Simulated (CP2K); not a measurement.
Worked example: self-consistent single point of KCl (I4mm, 2 atoms in the cell) in CP2K

Method: PBE, GPW, DZVP-MOLOPT-SR-GTH basis, GTH-PBE potentials (GTH_POTENTIALS) (CP2K 2026.2).

Input as run:

```
&GLOBAL
  PROJECT run
  RUN_TYPE ENERGY_FORCE
  PRINT_LEVEL MEDIUM
&END GLOBAL
&FORCE_EVAL
  METHOD Quickstep
  STRESS_TENSOR ANALYTICAL
  &DFT
    BASIS_SET_FILE_NAME BASIS_MOLOPT
    POTENTIAL_FILE_NAME GTH_POTENTIALS
    &QS
      METHOD GPW
      EPS_DEFAULT 1E-10
    &END QS
    &MGRID
      CUTOFF 500
      REL_CUTOFF 40
      NGRIDS 5
    &END MGRID
    &SCF
      SCF_GUESS ATOMIC
      EPS_SCF 1E-6
      MAX_SCF 100
      ADDED_MOS 4
      &DIAGONALIZATION
        ALGORITHM STANDARD
      &END DIAGONALIZATION
      &MIXING
        METHOD BROYDEN_MIXING
        ALPHA 0.4
        NBUFFER 8
        BETA 1
      &END MIXING
      &SMEAR ON
        METHOD FERMI_DIRAC
        ELECTRONIC_TEMPERATURE [K] 232.09
      &END SMEAR
    &END SCF
    &KPOINTS
      SCHEME MONKHORST-PACK 3 3 3
    &END KPOINTS
    &XC
      &XC_FUNCTIONAL PBE
      &END XC_FUNCTIONAL
    &END XC
    &PRINT
      &MO
        EIGENVALUES T
        OCCUPATION_NUMBERS T
        NDIGITS 8
        FILENAME mo
        &EACH
          QS_SCF 0
        &END EACH
        ADD_LAST NUMERIC
      &END MO
      &MULLIKEN ON
      &END MULLIKEN
    &END PRINT
  &END DFT
  &SUBSYS
    &CELL
      A 4.43435900 0.00000000 0.00000000
      B 2.21717900 3.84026700 0.00000000
      C 2.21717900 1.28008900 3.62063900
      PERIODIC XYZ
    &END CELL
    &COORD
      K        0.03535514     0.02041230    -0.02886735
      Cl       4.43435850     2.56017800     1.81031950
    &END COORD
    &KIND K
      BASIS_SET DZVP-MOLOPT-SR-GTH-q9
      POTENTIAL GTH-PBE-q9
    &END KIND
    &KIND Cl
      BASIS_SET DZVP-MOLOPT-SR-GTH-q7
      POTENTIAL GTH-PBE-q7
    &END KIND
  &END SUBSYS
  &PRINT
    &FORCES ON
    &END FORCES
    &STRESS_TENSOR ON
    &END STRESS_TENSOR
  &END PRINT
&END FORCE_EVAL
```

Output, abridged:

```
 GLOBAL| Method name                                                        CP2K
 GLOBAL| Project name                                                        run
 GLOBAL| Run type                                                   ENERGY_FORCE

 CELL| Volume [angstrom^3]:                                            61.656305
 CELL| Vector a [angstrom]:       4.434     0.000     0.000   |a| =     4.434359
 CELL| Vector b [angstrom]:       2.217     3.840     0.000   |b| =     4.434358
 CELL| Vector c [angstrom]:       2.217     1.280     3.621   |c| =     4.434359
 CELL| Angle (b,c), alpha [degree]:                                    60.000005
 CELL| Angle (a,c), beta  [degree]:                                    60.000005
 CELL| Angle (a,b), gamma [degree]:                                    60.000002
 CELL| Numerically orthorhombic:                                              NO
 CELL| Periodicity                                                           XYZ

 DFT| Spin restricted Kohn-Sham (RKS) calculation                            RKS
 DFT| Multiplicity                                                             1
 DFT| Number of spin states                                                    1
 DFT| Charge                                                                   0
 DFT| XC density smoothing                                                  NONE
 DFT| XC derivatives                                                          PW

 QS| Method:                                                                 GPW
 QS| Density plane wave grid type                        NON-SPHERICAL FULLSPACE
 QS| Number of grid levels:                                                    5
 QS| Density cutoff [a.u.]:                                                250.0
 QS| Multi grid cutoff [a.u.]: 1) grid level                               250.0
   [... lines left out ...]
 BRILLOUIN| Wavefunction type                                            COMPLEX
 BRILLOUIN| List of Kpoints [2 Pi/Bohr]                                       14
 BRILLOUIN| Number           Weight            X              Y              Z
 BRILLOUIN|     1           0.07407       -0.33333       -0.33333       -0.33333
 BRILLOUIN|     2           0.07407       -0.33333       -0.33333        0.00000
 BRILLOUIN|     3           0.07407       -0.33333       -0.33333        0.33333
   [... 11 lines left out ...]
 *******************************************************************************

 Extrapolation method: initial_guess

 Re-scaling the density matrix to get the right number of electrons
                  # Electrons              Trace(P)               Scaling factor
                           16                16.000                        1.000

 Number of electrons:                                                         16
 Number of occupied orbitals:                                                  8
 Number of molecular orbitals:                                                12

 Number of orbital functions:                                                 27
 Number of independent orbital functions:                                     27
 SCF WAVEFUNCTION OPTIMIZATION

  Step     Update method      Time    Convergence         Total energy    Change
     1 NoMix/Diag. 0.40E+00      -     2.02147160       -43.3577916239 -4.34E+01
     2 Broy./Diag. 0.40E+00      -     0.04627817       -42.8870045013  4.71E-01
     3 Broy./Diag. 0.40E+00      -     0.06432428       -43.2096893669 -3.23E-01
     4 Broy./Diag. 0.40E+00      -     0.00900558       -43.3740709161 -1.64E-01
     5 Broy./Diag. 0.40E+00      -     0.00422290       -43.3628450322  1.12E-02
     6 Broy./Diag. 0.40E+00      -     0.00091049       -43.3734227847 -1.06E-02
     7 Broy./Diag. 0.40E+00      -     0.00010100       -43.3722019222  1.22E-03
     8 Broy./Diag. 0.40E+00      -     0.00007094       -43.3724419789 -2.40E-04
     9 Broy./Diag. 0.40E+00      -     0.00000818       -43.3724795414 -3.76E-05
    10 Broy./Diag. 0.40E+00      -     0.00000909       -43.3724765112  3.03E-06
    11 Broy./Diag. 0.40E+00      -     0.00000133       -43.3724839542 -7.44E-06
    12 Broy./Diag. 0.40E+00      -     0.00000023       -43.3724861035 -2.15E-06
  *** SCF run converged in    12 steps ***

  Electronic density on regular grids:        -16.0000000001       -0.0000000001
  Core density on regular grids:               15.9999999989       -0.0000000011
  Total charge density on r-space grids:       -0.0000000012
  Total charge density g-space grids:          -0.0000000012

  Overlap energy of the core charge distribution:               0.00000000000000
  Self energy of the core charge distribution:                -90.83796313157626
  Core Hamiltonian energy:                                     21.34721508371649
  Hartree energy:                                              33.44781606770391
  Exchange-correlation energy:                                 -7.32955412333228
  Electronic entropic energy:                                  -0.00000000000000
  Fermi energy:                                                 0.14467023329546

  Total energy:                                               -43.37248610348814
  Total energy (extrapolated to T->0):                        -43.37248610348814

                     Mulliken Population Analysis

 #  Atom  Element  Kind  Atomic population                           Net charge
       1     K        1          8.431334                              0.568666
       2     Cl       2          7.568666                             -0.568666
 # Total charge                             16.000000                  0.000000

 ENERGY| Total FORCE_EVAL ( QS ) energy [hartree]            -43.372487438742667

 FORCES| Atomic forces [hartree/bohr]
 FORCES|   Atom     x               y               z               |f|
 FORCES|      1 -1.02836332E-03 -5.93737265E-04  8.33302472E-04   1.45067159E-03
 FORCES|      2  1.03392226E-03  5.96946676E-04 -8.44172209E-04   1.46217895E-03
 FORCES| Sum     5.55893515E-06  3.20941058E-06 -1.08697370E-05
 FORCES| Total atomic force                                       1.26235201E-05

 STRESS| Analytical stress tensor [bar]
 STRESS|                        x                   y                   z
 STRESS|      x        1.20051014287E+04   2.13452113623E+02  -2.92748469928E+02
 STRESS|      y        2.13452113623E+02   1.17588686384E+04  -1.68923855303E+02
 STRESS|      z       -2.92748469928E+02  -1.68923855303E+02   1.18784981695E+04
 STRESS| 1/3 Trace                                             1.18808227455E+04
```

The run converged in 12 iterations.

The starting cell has typed, rounded lattice constants, without a prior relaxation at this level. Its lattice was rescaled by up to half a per cent. One atom was moved a little off its site on purpose. Values carry the incompleteness of an atom-centred basis.
